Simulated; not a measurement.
Starting structure for O on the 1x1 (110) surface of tetragonal MoSi2 (cut with top plane Mo + 2 Si), one in a 1x1 cell, started at the site 'top Si'.

Host crystal: tetragonal MoSi2, a metal or without a clear band gap (PBE).

```xyz
13
Lattice="4.5463 0.0000 0.0000 2.2699 3.9391 0.0000 0.0000 0.0000 26.0000" Properties=species:S:1:pos:R:3 pbc="T T T"
Mo     3.4081     1.9696     9.6828
Si     5.7102     3.2999     9.5893
Si     1.1060     0.6392     9.5893
Mo     0.0000     0.0000    11.8804
Si     2.2824     1.3190    11.8437
Si     4.5338     2.6201    11.8437
Mo     3.4081     1.9696    14.1196
Si     5.6906     3.2886    14.1563
Si     1.1257     0.6505    14.1563
Mo     0.0000     0.0000    16.3172
Si     2.3021     1.3304    16.4107
Si     4.5141     2.6087    16.4107
O      2.3021     1.3304    18.2308
```

The numbers are results of PBE (plane waves to 420 eV, PAW), not measurements.

Slab: 13 atoms, 6.8 Å thick at the start under the adsorbate (thin: gaps and levels are the slab's own); k 8x8x1, smearing 0.1 eV, dipole-corrected; 6 atoms held, the rest relaxed; held to the start's symmetry, so lower structures may exist; spin-polarised, no spin-orbit, no U, no dispersion correction. Held atoms (counted from 1): 1, 2, 3, 4, 5, 6.

Task: Which atoms move most when this structure relaxes, how far, and what energy is gained?

Result: the energy falls by 1.88 eV. The run ends with a moment of 0.0 μB a cell. At the end it is bonded to 2 Si. In PBE this state lies 0.09 eV over the lowest of the starts that converged ('hollow Mo-Si-Si #2'). Moves over a fifth of the largest (Å, atoms counted from 1):

| atom | Δx | Δy | Δz |
|---|---|---|---|
| O13 | 1.11 | 0.64 | -0.62 |

Path of the relaxation:

```
step  E − E_final (eV)  largest force component (eV/Å)
----  ----------------  ------------------------------
1                1.876                           4.355
2                1.368                           3.232
4                0.726                           0.859
5                0.496                           0.731
6                0.281                           0.638
7                0.096                           0.532
9                0.000                           0.040
10               0.000                           0.016
```
